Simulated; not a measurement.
**Band gap of GaSe (R3m, No. 160, 4 atoms in the cell; start mp-11342; a measured phase of this formula has another space group) at several levels of theory**

No measured value is used here.

LDA is at its own relaxed cell (23.35 Å³/atom), the three hybrids at the PBEsol cell (24.82 Å³/atom).

Q: Put these levels in order of the band gap that they give for GaSe (R3m, No. 160, 4 atoms in the cell; start mp-11342; a measured phase of this formula has another space group), smallest first: HSE06, LDA, PBE0, dielectric-dependent PBEsol hybrid.

A: LDA (0.78 eV), dielectric-dependent PBEsol hybrid (1.79 eV), HSE06 (2.02 eV), PBE0 (2.64 eV)

Computed values are for a static lattice. Levels without +SOC have no spin–orbit coupling; where heavier elements are present it shifts gaps, mostly down, and can invert bands.  Values are at the PBEsol cell; LDA at the level's own relaxed cell. Cutoffs and k meshes differ between the levels. The program's density-functional and Hartree–Fock values are scalar-relativistic unless marked +SOC, with PAW data made under PBE.

A start named mp-… is a Materials Project structure, which need not be a measured phase.
